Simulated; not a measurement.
**Refining one setting for ZnAu (P1, 2 atoms in the cell)**

```
CELL_PARAMETERS angstrom
      3.15005     0.00000     0.00000
      0.00000     3.15005     0.00000
      0.00000     0.00000     3.15005
ATOMIC_POSITIONS crystal
  Zn 0.50096 0.48918 0.50708
  Au 0.99904 0.01082 0.99292
```

Method of the run: LDA (PW92), default PAW files made with PBE (plane waves).

The starting cell comes from a database of computed structures (which also holds hypothetical and non-ambient phases and stackings), without a prior relaxation at this level. Its atoms were displaced at random from the sites of space group no. 221. In the base run, with a pressure of about -7 GPa the cell is away from its equilibrium volume at this level. The program's pressure includes its estimate of the finite-basis (Pulay) stress.

Held fixed: hamiltonian.xc = lda; hamiltonian.pseudopotentials = {kind: paw} (the program's default PAW files); scf.occupations.method = cold; scf.occupations.width = 0.0037 Ry.

The k-point mesh, n × n × n, was refined from run 1 to run 13, and the k-points column counts the points left once k and −k are merged; energies are per atom, relative to the last run.

```csv
run,ΔF (meV/atom),pressure (GPa),largest force (eV/Å),k-points,iterations
1,133.6,1.49,0.195,1,13
2,322.2,-7.43,0.272,8,10
3,125.0,-9.19,0.262,14,7
4,20.2,-6.75,0.236,36,7
5,-9.9,-6.31,0.237,63,7
6,22.7,-6.51,0.226,112,7
7,-4.3,-7.18,0.227,172,6
8,-3.6,-6.60,0.235,260,7
9,-1.83,-7.04,0.228,504,6
10,-1.92,-6.91,0.231,868,6
11,1.65,-6.84,0.233,1376,6
12,-1.53,-6.92,0.230,2052,6
13,0.00,-6.89,0.230,4004,6
```

By these counts, kpoints.mp_grid.grid ran over 1 1 1, 2 2 2, 3 3 3, 4 4 4, 5 5 5, 6 6 6, 7 7 7, 8 8 8, 10 10 10, 12 12 12, 14 14 14, 16 16 16, 20 20 20.

Keys are those of the program.
